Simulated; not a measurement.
## BaTiO3 under a change: biaxial strain +1.50 %, plane normal [111], relaxed out of plane

Consider BaTiO3 in the cubic perovskite structure (space group Pm-3m, No. 221; a = 3.970 Å). Axes: x, y, z lie along the cube axes.

It is then changed as follows: biaxial strain +1.50 %, plane normal [111], relaxed out of plane (Cartesian); in-plane vectors clamped, the third vector and the atoms free.

Method: DFT with PBEsol, PAW potentials and a 420 eV plane-wave cutoff, spin-orbit coupling left out. Settings: 8×8×8 k-points, 0.05 eV Fermi–Dirac smearing.

```tsv
quantity	base	changed	shift
volume per atom	12.51 Å³	12.79 Å³	+0.28 Å³
space group	Pm-3m (No. 221)	R-3m (No. 166)	–
shortest interatomic distance	1.985 Å	2.000 Å	+0.015 Å
energy relative to the base (free energy F)	0 meV/atom	+6.6 meV/atom	+6.6 meV/atom
pressure (mean of the normal stresses, compression positive)	-0.01 GPa	-3.71 GPa	-3.70 GPa
band gap	1.82 eV	1.69 eV	-0.13 eV
gap character	–	indirect, T → Γ	–
smallest direct gap	1.89 eV	1.73 eV	-0.16 eV
electron mass	–	0.68 mₑ out of plane, 0.53 mₑ in plane (at Γ)	–
hole mass	–	2.1 mₑ out of plane, 0.95 mₑ in plane (at R)	–
out-of-plane strain	–	-0.80 %	–
ratio −ε⊥/ε∥	–	0.53	–
mean in-plane stress (compression positive)	–	-5.6 GPa	–
```

Effective masses come from finite differences of ±0.01 Å⁻¹. No phonon test of stability was made. The final runs are not spin-polarised. Many cubic perovskites are stable only at high temperature; tilts and polar distortions were not tested. This is not the structure that BaTiO3 has at room temperature and ambient pressure. Labels are those of the standard path for the cell's own space group.
